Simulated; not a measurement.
Consider this model of amorphous Al28O43Mg.

```
Al28MgO43
1.0
    9.23151     0.00000     0.00000
    0.00000     9.23151     0.00000
    0.00000     0.00000     9.23151
Al O Mg
28 43 1
Direct
  0.83510   0.33523   0.12484
  0.74184   0.80856   0.01791
  0.59335   0.32016   0.36150
  0.45096   0.89533   0.86318
  0.83565   0.53676   0.84649
  0.22784   0.54570   0.02384
  0.04121   0.35967   0.79087
  0.20984   0.37271   0.33644
  0.74114   0.70121   0.33958
  0.61739   0.82624   0.58805
  0.90022   0.80309   0.68956
  0.84056   0.08065   0.76611
  0.30110   0.07673   0.15544
  0.18474   0.02683   0.77679
  0.11029   0.04977   0.41640
  0.48288   0.56004   0.78332
  0.10657   0.71620   0.27492
  0.21097   0.66970   0.71725
  0.87948   0.27908   0.48101
  0.41219   0.56854   0.43726
  0.88159   0.99988   0.24168
  0.35648   0.23041   0.87435
  0.56198   0.52016   0.10699
  0.62292   0.15394   0.05633
  0.63780   0.31109   0.73023
  0.96669   0.57557   0.51264
  0.54339   0.96906   0.32765
  0.07393   0.86962   0.99292
  0.39019   0.06074   0.78232
  0.76623   0.93993   0.66410
  0.25542   0.82494   0.82832
  0.16872   0.52254   0.84006
  0.23603   0.60201   0.36265
  0.66439   0.49459   0.78582
  0.69154   0.17084   0.84999
  0.92737   0.11048   0.40089
  0.90374   0.88443   0.08190
  0.51855   0.48568   0.28597
  0.06665   0.90241   0.30473
  0.99808   0.95389   0.80958
  0.55845   0.70570   0.43553
  0.18590   0.02030   0.01190
  0.51716   0.98029   0.51672
  0.19229   0.04352   0.58310
  0.79383   0.36724   0.31484
  0.04606   0.39511   0.45650
  0.17401   0.22708   0.82051
  0.59749   0.93753   0.99182
  0.65327   0.36039   0.06034
  0.13895   0.70770   0.08251
  0.42311   0.18603   0.04384
  0.92560   0.22647   0.67965
  0.93563   0.49304   0.69000
  0.21249   0.16944   0.30448
  0.36372   0.59531   0.63101
  0.92407   0.40682   0.96045
  0.79594   0.69999   0.54995
  0.54173   0.76002   0.76099
  0.38073   0.34793   0.45272
  0.84205   0.72397   0.86579
  0.20039   0.40954   0.14706
  0.06461   0.72567   0.60998
  0.38866   0.92697   0.22964
  0.45046   0.34881   0.76211
  0.69324   0.66017   0.13222
  0.67659   0.29092   0.54270
  0.93396   0.64161   0.32772
  0.82328   0.14326   0.11486
  0.57866   0.15177   0.26705
  0.72610   0.89462   0.30270
  0.42399   0.56991   0.97768
  0.38404   0.14409   0.55964
```

Methods: PBE, scalar-relativistic without spin-orbit coupling; r2SCAN, scalar-relativistic without spin-orbit coupling; HSE06, scalar-relativistic without spin-orbit coupling. Neutral PBE cell, which sets geometry, pressure and energy: sampling: a 2×2×2 Γ-centred mesh; Fermi-Dirac width 0.02 eV; no spin polarisation. Exact exchange is cut at the faces of this 9 Å cell, which leaves hybrid gaps a finite-size error.

A CHGNet melt-quench gave the starting glass, which DFT then relaxed. O atoms were pushed apart under 1.9 Å during the dynamics, to hinder bonds among them. The hot cell started wider than the set density and was brought back towards it in steps. It is the lowest in DFT energy of 2 quenches. It is a model cell: composition and starting density were chosen by hand, and all elements were melted together. No dispersion term was used. Its density started from a set value of 3.10 and ended at 3.10 g/cm³. The quench (nominally 280 K/ps over its main leg) was far faster than any real one, so the model tends to hold more defects than a real film. One small periodic cell is one sample of the glass; other quenches scatter about these values. The volume was held where the preparation left it. Cycles of charging lowered its energy after that relaxation.

Q: Give the pressure, the energy against reference phases and the spacing of the highest filled and lowest empty levels.

A: 
| Item | Result |
|---|---|
| Pressure on a 2×2×2 Γ-centred mesh | 0.27 GPa |
| Largest force and stress component on that mesh (the relaxation ran on the zone centre alone) | 0.03 eV/Å and 2.8 GPa |
| Energy relative to corundum + spinel MgAl2O4 (lowest mix at this level among the phases computed, not always the ambient ones) | 0.186 eV/atom |
| Level gap on a 2×2×2 Γ-centred mesh (PBE) | 3.23 eV |
| Level gap at the zone centre (PBE) | 3.21 eV |
| Level gap at the zone centre (r2SCAN) | 3.86 eV |
| Level gap at the zone centre (HSE06) | 4.89 eV |
| Distance between the nearest levels spread over more than a fifth of the atoms or a third of the atoms of their main element (six at least) (PBE, zone centre) | 3.93 eV |

Q: At PBE and the zone centre, how localised are the states just below and above the Fermi level (participation number: the atoms over which a state spreads)?

A: The highest filled state is spread over 2.9 atoms' worth, largest on O63, with weights by element (charge in smoothed Voronoi cells) O 0.95, Al 0.05, Mg 0.00. The lowest empty state is spread over 63.2 atoms' worth, largest on Al4, with weights by element (charge in smoothed Voronoi cells) O 0.57, Al 0.41, Mg 0.02.

At PBE the levels at the filled edge of the gap are localised (band-tail or defect states), and the nearest spread-out levels lie 3.9 eV apart at the zone centre.

Cut-offs for bonds: Al-Al 2.66 Å, Al-O 2.38 Å, Al-Mg 2.93 Å, O-O 1.58 Å, O-Mg 2.48 Å, Mg-Mg 3.19 Å. Two cations that share two anions don't count as bonded, nor two that share one unless they lie closer than Al-Al 2.59 Å, Al-Mg 2.85 Å, Mg-Mg 3.10 Å.

Added carriers, by PBE, scalar-relativistic without spin-orbit coupling on the zone centre alone. Charged cells keep the cell fixed and stand in a uniform background, with no image correction, at a width of 0.01 eV; where the count is odd the moment is locked at 1 μB, unless the neutral cell bore moments. Each starts from the undistorted neutral geometry alone. PBE's self-interaction favours spread-out carriers, so it can miss traps that a hybrid finds.

Q: What happens at PBE when the cell takes an extra electron and the atoms relax?

A: Relaxation lowers the charged cell by 0.02 eV. The largest moves are Al4 0.02 Å, Al1 0.02 Å, O62 0.02 Å, Al28 0.02 Å. The level that holds the added charge spreads over 61.3 atoms' worth, most on Al4 (weight 0.04): a carrier spread over the cell. No bond crosses its cut-off with a change of over 0.15 Å (metal-metal contacts aside). Made neutral again at that geometry, the cell lies +0.02 eV from the neutral start.

Q: What happens at PBE when the cell takes a hole and the atoms relax?

A: Relaxation lowers the charged cell by 0.20 eV. The largest moves are Al3 0.32 Å, O59 0.27 Å, O45 0.17 Å, O38 0.16 Å. The level that was emptied spreads over 5.6 atoms' worth, most on O59 (weight 0.38): a localised (trapped) carrier, which neighbours of that atom can share. Bonds broken: Al3-O59. Made neutral again at that geometry, the cell lies +0.37 eV from the neutral start.
